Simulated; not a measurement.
Start from AlN in the zinc blende structure (space group F-43m, No. 216).

```yaml
crystal:
  lattice:
    - [0.00000, 2.18887, 2.18887]
    - [2.18887, 0.00000, 2.18887]
    - [2.18887, 2.18887, 0.00000]
  atoms:
    - { symbol: Al, position: [0.00000, 0.00000, 0.00000] }
    - { symbol: N, position: [0.25000, 0.25000, 0.25000] }
```

Cartesian axes are those of the cell as printed.

Calculations: PBEsol, spin-orbit coupling left out.

Before the change:

The shortest interatomic distance comes out as 3.582 bohr.

The change: uniaxial strain ε_zz = +3.00 %, all other strain components held at zero, atoms relaxed at fixed cell.

Estimate the effect on the energy relative to the base.

The energy rises by 8.4 meV/atom.

Predict the new stress.

The stress (xx, yy, zz, yz, xz, xy; compression positive) is (-4.24, -4.24, -8.50, 0.00, 0.00, 0.00) GPa.

How does this affect the shortest interatomic distance?

The shortest interatomic distance increases by 0.036 bohr to 3.618 bohr.

No phonon test of stability was made. This is not the structure that AlN has at room temperature and ambient pressure.
